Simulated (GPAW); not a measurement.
**Several settings converged on the (001) slab of Be (cut from a parent of space group no. 194; 6 atoms in the cell)**

```
Be
1.0
    2.27855     0.00000     0.00000
   -1.13928     1.97328     0.00000
    0.00000     0.00000    22.90520
Be
6
Cartesian
  1.13928   0.65776   6.99999
  0.00000   1.31552   8.78101
  1.13928   0.65776  10.56209
  0.00000   1.31552  12.34311
  1.13928   0.65776  14.12419
  0.00000   1.31552  15.90521
```

Base method: PBE, GPAW PAW datasets PBE (gpaw-data 1.0.1) (plane waves; GPAW).

Base settings: mode = pw; ecut = 800 eV; xc = PBE; kpts = 8 8 1; mesh shift (steps) = 0 0 0; occupations.name = fermi-dirac; occupations.width = 0.1 eV; nbands = -12; convergence.density = 1e-05 e/electron; symmetry.symmorphic = false.

The count of work is k-points × plane waves × bands × iterations; it is no time. Core times come from one kind of shared machine, to one figure; runs under 30 s give none.

**The vacuum**

The mesh stays at the base's, so the ladder's end is converged at best in this setting alone.

Only quantities that move along the ladder and can be compared are tabulated.

```tsv
vacuum between outermost atoms (Å)	free energy less the last step's (meV/atom)	largest difference of a force vector from the last step's (eV/Å)	count of work / last
3.0	-9.39	0.134	0.22
4.0	-7.46	0.057	0.23
5.0	-2.49	0.028	0.35
6.0	-0.82	0.008	0.31
7.0	-0.28	0.003	0.29
8.0	-0.09	0.001	0.35
10.0	-0.02	0.000	0.44
12.0	-0.01	0.000	0.48
14.0	-0.01	0.000	0.49
17.0	0.00	0.000	0.51
20.0	0.00	0.000	0.62
25.0	0.00	0.000	0.70
30.0	0.00	0.000	1.0
```

Smallest vacuum between outermost atoms (Å) that holds the free energy within 5 meV/atom of the last step, with all finer ones: 5.0, at 0.35 of the last step's count of work; the step before is off by 7.5 meV/atom.

Smallest vacuum between outermost atoms (Å) that holds the forces within 0.02 eV/Å of the last step, with all finer ones: 6.0, at 0.31 of the last step's count of work; the step before is off by 0.028 eV/Å.

**The plane-wave cutoff**

The mesh stays at the base's, so the ladder's end is converged at best in this setting alone.

Only quantities that move along the ladder and can be compared are tabulated.

```csv
ecut,free energy less the last step's (meV/atom),count of work / last,core time / last (rough)
400 eV,4.87,0.13,–
480 eV,2.99,0.17,–
560 eV,1.52,0.21,–
680 eV,0.47,0.29,–
800 eV,0.11,0.38,–
960 eV,0.02,0.52,0.4
1200 eV,0.00,0.68,0.5
1600 eV,0.00,1.0,1
```

Coarsest ecut that holds the free energy within 2 meV/atom of the last step, with all finer ones: 560 eV, at 0.21 of the last step's count of work; the step before is off by 3.0 meV/atom.

On the base run: the starting cell has typed, rounded lattice constants, without a prior relaxation at this level. The slab is cut from that crystal, and its faces are unrelaxed. Its lattice was rescaled by up to half a per cent. Without a gap this mesh is coarse (it stands for a supercell whose shortest in-plane vector is 18 Å).
